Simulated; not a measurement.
Base system: TiC in the rock salt structure (space group Fm-3m, No. 225; a = 4.3330 Å; relaxed with 0.1 eV smearing). Axes: x, y, z lie along the cube axes.

Computed with PBE, scalar-relativistic without spin-orbit coupling.

Base values:

| Item | Result |
|---|---|
| Shortest interatomic distance | 2.167 Å |
| Pressure | 0.0 GPa |
| Band gap | zero |

Modification: the cell is compressed by 4.88 % along x with no lateral relaxation; the atoms relax in the strained cell.

### Question
Predict the new shortest interatomic distance.

### Answer
The shortest interatomic distance shrinks by 0.106 Å (2.167 Å → 2.061 Å).

### Question
What does the calculation give for the energy relative to the base after the change?

### Answer
The energy goes up by 46 meV/atom.

### Question
Predict the new pressure.

### Answer
The pressure (mean of the normal stresses, compression positive) goes from zero to 15.2 GPa.

### Question
What does the calculation give for the band gap after the change?

### Answer
The band gap is still zero.

No phonon test of stability was made. The final runs are not spin-polarised.
